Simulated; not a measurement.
The parent structure is CsPbBr3 in the cubic perovskite structure (space group Pm-3m, No. 221; a = 6.0028 Å).

(Cell as relaxed with PBE.)

Levels (PAW, earlier PAW set): PBE (420 eV, no spin-orbit coupling); PBEsol (420 eV, no spin-orbit coupling).

Each level relaxes its own structure.

```json
[
 {"base": "volume per atom", "PBE": "43.26 Å³", "PBEsol": "40.50 Å³"},
 {"base": "lattice parameter a", "PBE": "6.003 Å", "PBEsol": "5.872 Å"},
 {"base": "band gap", "PBE": "1.79 eV", "PBEsol": "1.44 eV"}
]
```

Perturbation: cell and atoms relaxed at a pressure of 3 GPa.

```json
[
 {"quantity": "lattice parameter a", "PBE": "5.765 Å", "PBEsol": "?"},
 {"quantity": "hole mass", "PBE": "0.11 mₑ (at R)", "PBEsol": "?"},
 {"quantity": "shift of the gap caused by the change", "PBE": "-0.49 eV", "PBEsol": "?"},
 {"quantity": "band gap", "PBE": "1.30 eV", "PBEsol": "?"}
]
```

Question: Given the PBE results, estimate those of PBEsol.

Answer: 
- lattice parameter a, PBEsol: 5.665 Å
- hole mass, PBEsol: 0.080 mₑ (at R)
- shift of the gap caused by the change, PBEsol: -0.51 eV
- band gap, PBEsol: 0.93 eV

PBE's lattice parameter a lies 0.100 Å above PBEsol's (1.8 %); PBE's shift of the gap caused by the change lies 0.02 eV above PBEsol's; PBE's band gap lies 0.37 eV above PBEsol's. Neither level is exact; PBEsol is the comparison here, not a measurement.

Spin-orbit coupling, missing from the scalar runs, can matter with Pb. Load acts through the strain it causes; cell and atoms are relaxed under it. Effective masses come from finite differences of ±0.01 Å⁻¹. Whether these cells are dynamically stable was not tested. Many cubic perovskites are stable only at high temperature; tilts and polar distortions were not tested. This is not the structure that CsPbBr3 has at room temperature and ambient pressure.
